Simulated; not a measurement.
The reference is MgS in the rock salt structure (space group Fm-3m, No. 225; a = 5.230 Å). Axes: x, y, z lie along the cube axes.

Calculations: PBE (PAW; 420 eV plane waves; scalar-relativistic without spin-orbit coupling).

Perturbation: uniaxial strain ε_zz = −1.50 %, all other strain components held at zero, atoms relaxed at fixed cell.

Q: Estimate the effect on the energy relative to the base and stress.

A: The energy goes up by 1.9 meV/atom; the stress (xx, yy, zz, yz, xz, xy; compression positive) amounts to (0.65, 0.65, 2.28, 0.00, 0.00, 0.00) GPa.

No phonon test of stability was made.
